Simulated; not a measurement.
Zinc-blende LiF (model structure) was calculated with PBE-D3(BJ) (PAW).

Numerical settings: plane-wave cutoff 500 eV, 12×12×12 k mesh, gaussian smearing 0.02 eV, scalar-relativistic PAW data made under PBE.

Cell (relaxed at this level):

Space group F-43m (No. 216); a = 4.3024 Å, b = 4.3024 Å, c = 4.3024 Å, α = 90.00°, β = 90.00°, γ = 90.00°

```csv
atom,site,symmetry,x,y,z
Li,4a,-43m,0.0000,0.0000,0.0000
F,4d,-43m,0.7500,0.7500,0.7500
```
(The calculation used a cell of 2 atoms; values per cell refer to that cell.)

Question: Estimate the band gap that the calculation returns.

Answer: 
- band gap: 7.88 eV (on the SCF k mesh)

Note: the relaxation could raise the start's symmetry but not lower it, so the cell can be a saddle point.

The computed numbers hold no vibrational or temperature effects.

A model structure was made by putting elements into a prototype or built by hand; it is no filed structure, need not be a known phase, and can be a saddle point held by its symmetry.
